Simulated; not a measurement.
Start from CeO2 in the fluorite structure (space group Fm-3m, No. 225; a = 5.398 Å).

Structures relaxed with plane-wave PAW DFT at the PBEsol level (unnamed code 420 eV), no spin-orbit coupling.

Base:

Simulated powder pattern, Cu Kα1, λ = 1.54056 Å (kinematic, ideal powder, no thermal factors, no anomalous dispersion; the 14 strongest lines at most, above 2 %, up to 2θ = 90°):

| 2θ (°) | I/Imax (%) | hkl |
|---|---|---|
| 28.62 | 100 | (111) |
| 33.16 | 29 | (200) |
| 47.61 | 55 | (220) |
| 56.49 | 44 | (311) |
| 59.25 | 8.1 | (222) |
| 69.61 | 8.1 | (400) |
| 76.92 | 18 | (331) |
| 79.31 | 11 | (420) |
| 88.70 | 17 | (422) |

It is then changed as follows: full substitution O → Te, then cell and atoms are relaxed.

Q: Predict the new powder pattern.

A: 
Simulated powder pattern, Cu Kα1, λ = 1.54056 Å (kinematic, ideal powder, no thermal factors, no anomalous dispersion; the 14 strongest lines at most, above 2 %, up to 2θ = 90°):

| 2θ (°) | d (Å) | I/Imax (%) | hkl |
|---|---|---|---|
| 20.96 | 4.236 | 30 | (111) |
| 24.24 | 3.668 | 10 | (200) |
| 34.55 | 2.594 | 100 | (220) |
| 40.76 | 2.212 | 16 | (311) |
| 42.66 | 2.118 | 3.0 | (222) |
| 49.67 | 1.834 | 18 | (400) |
| 54.47 | 1.683 | 6.8 | (331) |
| 56.01 | 1.640 | 4.0 | (420) |
| 61.91 | 1.497 | 36 | (422) |
| 66.13 | 1.412 | 5.1 | (511) |
| 72.88 | 1.297 | 11 | (440) |
| 76.80 | 1.240 | 5.0 | (531) |
| 83.22 | 1.160 | 16 | (620) |

The indices refer to each structure's own conventional cell; one index is shown for lines that coincide.

Whether these cells are dynamically stable was not tested. As relaxed here, CeTe2 is a hypothetical phase, not in the database extracts checked. Starting moments died away, wholly or in part, for O → Te and the base; another magnetic solution may exist. The final runs are not spin-polarised.
